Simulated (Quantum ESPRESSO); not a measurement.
## Input and output of a self-consistent single point for a sheet of TiSe2 (3 atoms in the cell) (Quantum ESPRESSO)

Method: PBE, PseudoDojo standard norm-conserving (PBE) pseudopotentials (plane waves; Quantum ESPRESSO).

This input was run:

```fortran
&control
 calculation = 'scf'
 prefix = 'run'
 outdir = './tmp'
 pseudo_dir = './'
 verbosity = 'high'
 tprnfor = .true.
 tstress = .true.
/
&system
 ibrav = 0
 nat = 3
 ntyp = 2
 ecutwfc = 90
 occupations = 'smearing'
 smearing = 'gauss'
 degauss = 0.0099958
/
&electrons
 conv_thr = 1.0d-10
 mixing_beta = 0.4
/
ATOMIC_SPECIES
Ti    47.8670  Ti.upf
Se    78.9710  Se.upf
ATOMIC_POSITIONS bohr
Ti    0.0000000000    0.0000000000   16.0060020074
Se    0.0000000000    3.8658991088   18.7839076798
Se    3.3479668367    1.9329495544   13.2280963350
K_POINTS automatic
6 6 1  0 0 0
CELL_PARAMETERS angstrom
   3.5433355057     0.0000000000     0.0000000000
  -1.7716677528     3.0686185621     0.0000000000
   0.0000000000     0.0000000000    16.9400230000
```

Output, abridged:

```
     Message from routine setup:
     using ibrav=0 with symmetry is DISCOURAGED, use correct ibrav instead
     G-vector sticks info
     --------------------
     sticks:   dense  smooth     PW     G-vecs:    dense   smooth      PW
     Sum        1111    1111    313               143359   143359   21751

     bravais-lattice index     =            0
     lattice parameter (alat)  =       6.6959  a.u.
     unit-cell volume          =    1242.9847 (a.u.)^3
     number of atoms/cell      =            3
     number of atomic types    =            2
     number of electrons       =        44.00
     number of Kohn-Sham states=           26
     kinetic-energy cutoff     =      90.0000  Ry
     charge density cutoff     =     360.0000  Ry
     scf convergence threshold =      1.0E-10
     mixing beta               =       0.4000
     number of iterations used =            8  plain     mixing
     Exchange-correlation= PBE
                           (   1   4   3   4   0   0   0)

     crystal axes: (cart. coord. in units of alat)
               a(1) = (   1.000000   0.000000   0.000000 )
               a(2) = (  -0.500000   0.866025   0.000000 )
               a(3) = (   0.000000   0.000000   4.780813 )

     reciprocal axes: (cart. coord. in units 2 pi/alat)
               b(1) = (  1.000000  0.577350 -0.000000 )
               b(2) = (  0.000000  1.154701  0.000000 )
               b(3) = (  0.000000 -0.000000  0.209169 )

     ./Ti.upf
     Pseudo is Norm-conserving + core correction, Zval = 12.0
     Using radial grid of 1586 points,  6 beta functions with:

     ./Se.upf
     Pseudo is Norm-conserving + core correction, Zval = 16.0
     Using radial grid of 1214 points,  6 beta functions with:

     atomic species   valence    mass     pseudopotential
     Ti               12.00    47.86700     Ti( 1.00)
     Se               16.00    78.97100     Se( 1.00)

     12 Sym. Ops., with inversion, found

   Cartesian axes

     site n.     atom                  positions (alat units)
         1        Ti     tau(   1) = (   0.0000000   0.0000000   2.3904063  )
         2        Se     tau(   2) = (   0.0000000   0.5773503   2.8052709  )
         3        Se     tau(   3) = (   0.5000000   0.2886751   1.9755417  )

   Crystallographic axes

     site n.     atom                  positions (cryst. coord.)
         1        Ti     tau(   1) = (  0.0000000  0.0000000  0.5000000  )
         2        Se     tau(   2) = (  0.3333333  0.6666667  0.5867770  )
         3        Se     tau(   3) = (  0.6666667  0.3333333  0.4132230  )

     number of k points=     7  Gaussian smearing, width (Ry)=  0.0100
                       cart. coord. in units 2pi/alat
        k(    1) = (   0.0000000   0.0000000   0.0000000), wk =   0.0555556
        k(    2) = (   0.0000000   0.1924501   0.0000000), wk =   0.3333333
        k(    3) = (   0.0000000   0.3849002   0.0000000), wk =   0.3333333
        k(    4) = (   0.0000000  -0.5773503   0.0000000), wk =   0.1666667
        k(    5) = (   0.1666667   0.2886751   0.0000000), wk =   0.3333333
        k(    6) = (   0.1666667   0.4811252   0.0000000), wk =   0.6666667
        k(    7) = (   0.3333333   0.5773503   0.0000000), wk =   0.1111111

     Dense  grid:   143359 G-vectors     FFT dimensions: (  45,  45, 200)

     Initial potential from superposition of free atoms

     starting charge      43.9983, renormalised to      44.0000

     negative rho (up, down):  1.108E-05 0.000E+00

     Self-consistent Calculation

     iteration #  1     ecut=    90.00 Ry     beta= 0.40
     Davidson diagonalization with overlap

---- Real-time Memory Report at c_bands before calling an iterative solver
           172 MiB given to the printing process from OS
           142 MiB allocation reported by mallinfo(arena+hblkhd)
------------------
     ethr =  1.00E-02,  avg # of iterations =  2.0

     Threshold (ethr) on eigenvalues was too large:
     Diagonalizing with lowered threshold

     Davidson diagonalization with overlap

---- Real-time Memory Report at c_bands before calling an iterative solver
           200 MiB given to the printing process from OS
           158 MiB allocation reported by mallinfo(arena+hblkhd)
------------------
     ethr =  2.87E-04,  avg # of iterations =  3.6

     negative rho (up, down):  3.775E-06 0.000E+00

     total energy              =    -603.86596935 Ry
     estimated scf accuracy    <       0.13735206 Ry

     iteration #  2     ecut=    90.00 Ry     beta= 0.40
     Davidson diagonalization with overlap

---- Real-time Memory Report at c_bands before calling an iterative solver
           228 MiB given to the printing process from OS
           204 MiB allocation reported by mallinfo(arena+hblkhd)
------------------
     ethr =  3.12E-04,  avg # of iterations =  4.6

     negative rho (up, down):  2.674E-06 0.000E+00

     total energy              =    -603.86509216 Ry
     estimated scf accuracy    <       0.15705204 Ry

     iteration #  3     ecut=    90.00 Ry     beta= 0.40
     Davidson diagonalization with overlap

---- Real-time Memory Report at c_bands before calling an iterative solver
           232 MiB given to the printing process from OS
           208 MiB allocation reported by mallinfo(arena+hblkhd)
------------------
     ethr =  3.12E-04,  avg # of iterations =  3.1

     negative rho (up, down):  1.107E-06 0.000E+00

     total energy              =    -603.89393689 Ry
     estimated scf accuracy    <       0.03286245 Ry

   [... 8 blocks of this kind left out ...]

     iteration # 12     ecut=    90.00 Ry     beta= 0.40
     Davidson diagonalization with overlap

---- Real-time Memory Report at c_bands before calling an iterative solver
           262 MiB given to the printing process from OS
           239 MiB allocation reported by mallinfo(arena+hblkhd)
------------------
     ethr =  4.10E-12,  avg # of iterations =  2.3

     total energy              =    -603.89659255 Ry
     estimated scf accuracy    <          2.1E-10 Ry

     iteration # 13     ecut=    90.00 Ry     beta= 0.40
     Davidson diagonalization with overlap

---- Real-time Memory Report at c_bands before calling an iterative solver
           262 MiB given to the printing process from OS
           239 MiB allocation reported by mallinfo(arena+hblkhd)
------------------
     ethr =  4.73E-13,  avg # of iterations =  4.9

     End of self-consistent calculation

          k = 0.0000 0.0000 0.0000 ( 17959 PWs)   bands (ev):

   -57.5260 -47.2441 -47.2441 -47.2436 -47.2436 -47.2072 -47.2072 -47.2067
   -47.2067 -47.1885 -47.1882 -33.7802 -33.7535 -33.7535 -13.7492 -12.6269
    -4.4641  -2.4482  -2.4482  -1.1887   0.4368   0.4368   0.4718   0.4718
     1.0526   3.8065

     occupation numbers
     1.0000   1.0000   1.0000   1.0000   1.0000   1.0000   1.0000   1.0000
     1.0000   1.0000   1.0000   1.0000   1.0000   1.0000   1.0000   1.0000
     1.0000   1.0000   1.0000   1.0000   0.0008   0.0008   0.0002   0.0002
     0.0000   0.0000

          k = 0.0000 0.1925 0.0000 ( 17893 PWs)   bands (ev):

   -57.5243 -47.2438 -47.2437 -47.2436 -47.2432 -47.2074 -47.2074 -47.2066
   -47.2066 -47.1883 -47.1880 -33.7772 -33.7744 -33.7586 -13.4610 -12.5218
    -4.1209  -3.2211  -2.3627  -1.6063  -0.7030  -0.6082   0.5781   1.3602
     1.5401   2.8269

     occupation numbers
     1.0000   1.0000   1.0000   1.0000   1.0000   1.0000   1.0000   1.0000
     1.0000   1.0000   1.0000   1.0000   1.0000   1.0000   1.0000   1.0000
     1.0000   1.0000   1.0000   1.0000   1.0000   1.0000   0.0000   0.0000
     0.0000   0.0000

   [... 5 blocks of this kind left out ...]

     the Fermi energy is     0.1331 ev

!    total energy              =    -603.89659255 Ry
     estimated scf accuracy    <          9.7E-12 Ry
     smearing contrib. (-TS)   =      -0.00085523 Ry
     internal energy E=F+TS    =    -603.89573732 Ry

     The total energy is F=E-TS. E is the sum of the following terms:
     one-electron contribution =   -2062.14831098 Ry
     hartree contribution      =    1025.45918910 Ry
     xc contribution           =    -114.35506795 Ry
     ewald contribution        =     547.14845251 Ry

     convergence has been achieved in  13 iterations

     Forces acting on atoms (cartesian axes, Ry/au):

     atom    1 type  1   force =    -0.00000000    0.00000000    0.00000000
     atom    2 type  2   force =     0.00000000   -0.00000000    0.03469297
     atom    3 type  2   force =    -0.00000000   -0.00000000   -0.03469297

     Total force =     0.049063     Total SCF correction =     0.000025

          total   stress  (Ry/bohr**3)                   (kbar)     P=       14.33
   0.00006868  -0.00000000   0.00000000           10.10       -0.00        0.00
  -0.00000000   0.00006868   0.00000000           -0.00       10.10        0.00
   0.00000000   0.00000000   0.00015490            0.00        0.00       22.79

   JOB DONE.
```

The run converged in 13 iterations.

The starting cell was generated: these elements placed on a structure prototype, without a prior relaxation; it need not be a known phase or ordering of this composition. Its lattice was rescaled in the plane by a random factor within 2.5 % of one. Spin polarisation is off, so a magnetic state, if there is one, cannot be reached.

Cost on one core of a shared machine: roughly 60 s.
